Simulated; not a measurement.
A structure of SiC 3C with twin stacking, 10 layers off equilibrium:

```xyz
20
Lattice="3.0970 0.0000 0.0000 -1.5485 2.6821 0.0000 0.0000 0.0000 25.2872" Properties=species:S:1:pos:R:3 pbc="T T T"
Si     0.0000     0.0000     0.0000
C      0.0000     0.0000     1.8965
Si     0.0000     1.7881     2.5287
C      0.0000     1.7881     4.4253
Si     0.0000     3.5762     5.0574
C      0.0000     3.5761     6.9540
Si     0.0000     0.0000     7.5862
C      0.0000     0.0000     9.4827
Si     0.0000     1.7881    10.1149
C      0.0000     1.7881    12.0114
Si     0.0000     3.5762    12.6436
C      0.0000     3.5762    14.5402
Si     0.0000     1.7881    15.1723
C      0.0000     1.7881    17.0689
Si     0.0000     0.0000    17.7010
C      0.0000     0.0000    19.5976
Si     0.0000     3.5762    20.2298
C      0.0000     3.5762    22.1263
Si     0.0000     1.7881    22.7585
C      0.0000     1.7881    24.6550
```

Calculation: PBE (plane waves to 420 eV, PAW). Scalar-relativistic, without spin–orbit coupling. Its k-point mesh 9×9×2, Fermi–Dirac width 0.01 eV.

Q: What forces act on the atoms (eV/Å, in the order given), and what is the pressure?

A: 
| atom | Fx | Fy | Fz |
|---|---|---|---|
| Si1 | 0.000 | 0.000 | -0.024 |
| C2 | 0.000 | 0.000 | 0.123 |
| Si3 | 0.000 | 0.000 | -0.030 |
| C4 | 0.000 | 0.000 | 0.011 |
| Si5 | 0.000 | 0.000 | -0.021 |
| C6 | 0.000 | 0.000 | 0.025 |
| Si7 | 0.000 | 0.000 | -0.026 |
| C8 | 0.000 | 0.000 | 0.032 |
| Si9 | 0.000 | 0.000 | -0.035 |
| C10 | 0.000 | 0.000 | -0.054 |
| Si11 | 0.000 | 0.000 | -0.024 |
| C12 | 0.000 | 0.000 | 0.123 |
| Si13 | 0.000 | 0.000 | -0.030 |
| C14 | 0.000 | 0.000 | 0.011 |
| Si15 | 0.000 | 0.000 | -0.021 |
| C16 | 0.000 | 0.000 | 0.025 |
| Si17 | 0.000 | 0.000 | -0.026 |
| C18 | 0.000 | 0.000 | 0.032 |
| Si19 | 0.000 | 0.000 | -0.035 |
| C20 | 0.000 | 0.000 | -0.054 |

Pressure: -0.06 GPa.
